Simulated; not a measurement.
Cell of PtTe2 on InS (PtTe2 octahedral (1T); facing atoms over hollows or bridges; InS a predicted or substrate-bound sheet, here free; layers strained to one cell), atoms relaxed in a fixed cell:

```xyz
7
Lattice="3.8734 0.0000 0.0000 -1.9367 3.3545 0.0000 0.0000 0.0000 29.0800" Properties=species:S:1:pos:R:3 pbc="T T T"
S      1.9367     1.1182     8.4356
In     0.0000     2.2363     9.6385
In     0.0000     2.2363    12.4639
S      1.9367     1.1182    13.6711
Te     0.0000     0.0000    17.9478
Pt     0.0000     2.2363    19.4202
Te     1.9367     1.1182    20.8929
```

Method: PBE (plane waves to 420 eV, PAW). The atoms were relaxed without a dispersion term, so the gap between the layers is wider than in a real stack. Spin–orbit coupling is left out. Its k-point mesh 12×12×1, Fermi–Dirac width 0.05 eV. A dipole correction is on.

Task: Give the plane-averaged electrostatic potential energy of an electron along the normal (the smooth PAW potential), about its mean over the cell, from 5 Å under the lowest atom to 5 Å over the highest.

Result: 
```json
[
 {"z (Å)": "3.490", "V (eV)": "4.03"},
 {"z (Å)": "3.780", "V (eV)": "4.03"},
 {"z (Å)": "3.926", "V (eV)": "4.03"},
 {"z (Å)": "4.217", "V (eV)": "4.03"},
 {"z (Å)": "4.507", "V (eV)": "4.03"},
 {"z (Å)": "4.798", "V (eV)": "4.03"},
 {"z (Å)": "4.944", "V (eV)": "4.03"},
 {"z (Å)": "5.234", "V (eV)": "4.03"},
 {"z (Å)": "5.525", "V (eV)": "4.03"},
 {"z (Å)": "5.816", "V (eV)": "4.02"},
 {"z (Å)": "5.961", "V (eV)": "4.01"},
 {"z (Å)": "6.252", "V (eV)": "3.99"},
 {"z (Å)": "6.543", "V (eV)": "3.93"},
 {"z (Å)": "6.688", "V (eV)": "3.87"},
 {"z (Å)": "6.979", "V (eV)": "3.63"},
 {"z (Å)": "7.270", "V (eV)": "3.05"},
 {"z (Å)": "7.561", "V (eV)": "1.60"},
 {"z (Å)": "7.706", "V (eV)": "0.15"},
 {"z (Å)": "7.997", "V (eV)": "-3.58"},
 {"z (Å)": "8.288", "V (eV)": "-5.94"},
 {"z (Å)": "8.579", "V (eV)": "-7.34"},
 {"z (Å)": "8.724", "V (eV)": "-8.07"},
 {"z (Å)": "9.015", "V (eV)": "-9.12"},
 {"z (Å)": "9.306", "V (eV)": "-9.38"},
 {"z (Å)": "9.596", "V (eV)": "-9.61"},
 {"z (Å)": "9.742", "V (eV)": "-9.34"},
 {"z (Å)": "10.033", "V (eV)": "-7.57"},
 {"z (Å)": "10.323", "V (eV)": "-4.17"},
 {"z (Å)": "10.469", "V (eV)": "-2.32"},
 {"z (Å)": "10.760", "V (eV)": "0.08"},
 {"z (Å)": "11.050", "V (eV)": "0.73"},
 {"z (Å)": "11.341", "V (eV)": "0.08"},
 {"z (Å)": "11.487", "V (eV)": "-0.83"},
 {"z (Å)": "11.777", "V (eV)": "-4.16"},
 {"z (Å)": "12.068", "V (eV)": "-7.56"},
 {"z (Å)": "12.359", "V (eV)": "-9.34"},
 {"z (Å)": "12.504", "V (eV)": "-9.62"},
 {"z (Å)": "12.795", "V (eV)": "-9.38"},
 {"z (Å)": "13.086", "V (eV)": "-9.09"},
 {"z (Å)": "13.231", "V (eV)": "-8.75"},
 {"z (Å)": "13.522", "V (eV)": "-7.36"},
 {"z (Å)": "13.813", "V (eV)": "-5.97"},
 {"z (Å)": "14.104", "V (eV)": "-3.67"},
 {"z (Å)": "14.249", "V (eV)": "-1.85"},
 {"z (Å)": "14.540", "V (eV)": "1.51"},
 {"z (Å)": "14.831", "V (eV)": "2.97"},
 {"z (Å)": "15.122", "V (eV)": "3.52"},
 {"z (Å)": "15.267", "V (eV)": "3.65"},
 {"z (Å)": "15.558", "V (eV)": "3.73"},
 {"z (Å)": "15.849", "V (eV)": "3.66"},
 {"z (Å)": "16.139", "V (eV)": "3.44"},
 {"z (Å)": "16.285", "V (eV)": "3.24"},
 {"z (Å)": "16.576", "V (eV)": "2.52"},
 {"z (Å)": "16.866", "V (eV)": "0.93"},
 {"z (Å)": "17.012", "V (eV)": "-0.55"},
 {"z (Å)": "17.303", "V (eV)": "-3.03"},
 {"z (Å)": "17.593", "V (eV)": "-2.19"},
 {"z (Å)": "17.884", "V (eV)": "-0.39"},
 {"z (Å)": "18.030", "V (eV)": "-0.62"},
 {"z (Å)": "18.320", "V (eV)": "-3.53"},
 {"z (Å)": "18.611", "V (eV)": "-6.99"},
 {"z (Å)": "18.902", "V (eV)": "-9.67"},
 {"z (Å)": "19.047", "V (eV)": "-10.79"},
 {"z (Å)": "19.338", "V (eV)": "-12.49"},
 {"z (Å)": "19.629", "V (eV)": "-11.96"},
 {"z (Å)": "19.774", "V (eV)": "-10.94"},
 {"z (Å)": "20.065", "V (eV)": "-8.64"},
 {"z (Å)": "20.356", "V (eV)": "-5.52"},
 {"z (Å)": "20.647", "V (eV)": "-2.01"},
 {"z (Å)": "20.792", "V (eV)": "-0.72"},
 {"z (Å)": "21.083", "V (eV)": "-0.96"},
 {"z (Å)": "21.374", "V (eV)": "-2.94"},
 {"z (Å)": "21.665", "V (eV)": "-2.28"},
 {"z (Å)": "21.810", "V (eV)": "-0.78"},
 {"z (Å)": "22.101", "V (eV)": "1.77"},
 {"z (Å)": "22.392", "V (eV)": "2.86"},
 {"z (Å)": "22.682", "V (eV)": "3.35"},
 {"z (Å)": "22.828", "V (eV)": "3.49"},
 {"z (Å)": "23.119", "V (eV)": "3.64"},
 {"z (Å)": "23.409", "V (eV)": "3.71"},
 {"z (Å)": "23.555", "V (eV)": "3.73"},
 {"z (Å)": "23.846", "V (eV)": "3.76"},
 {"z (Å)": "24.136", "V (eV)": "3.77"},
 {"z (Å)": "24.427", "V (eV)": "3.77"},
 {"z (Å)": "24.573", "V (eV)": "3.77"},
 {"z (Å)": "24.863", "V (eV)": "3.77"},
 {"z (Å)": "25.154", "V (eV)": "3.77"},
 {"z (Å)": "25.445", "V (eV)": "3.78"},
 {"z (Å)": "25.590", "V (eV)": "3.78"},
 {"z (Å)": "25.881", "V (eV)": "3.78"}
]
```
